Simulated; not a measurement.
Seebeck coefficient (μV/K, mean over directions) of n-type CsAu (Pm-3m) against carrier density, PBEsol, rigid bands. Computed gap 0.79 eV; densities at which minority carriers matter at this gap, or further valleys turn the trend, are left out. Conductivity mass 0.23 mₑ (harmonic mean over directions), N_c = 1.0e19 cm⁻³ at 300 K.

| electron density | 300 K | 500 K |
|---|---|---|
| 1e16 cm⁻³ | -809 | -876 |
| 1e17 cm⁻³ | [?] | -678 |
| 1e18 cm⁻³ | -413 | -480 |
| 3e18 cm⁻³ | -320 | -386 |
| 1e19 cm⁻³ | [?] | -285 |
| 3e19 cm⁻³ | -141 | -197 |
| 1e20 cm⁻³ | -74 | -115 |
| 3e20 cm⁻³ | -38 | -62 |
| 1e21 cm⁻³ | -22 | -37 |

Question: What belongs in the gaps?

Answer: 
- 1e17 cm⁻³, 300 K: -611
- 1e19 cm⁻³, 300 K: -222

Rigid bands with a gap fixed in temperature, one relaxation time for all states, no polarons or phonon drag, and whether or not such doping can be reached. Spin-orbit coupling is left out.

Formula and space group known from diffraction (Crystallography Open Database), not checked to be the room-temperature form: CsAu (Pm-3m).
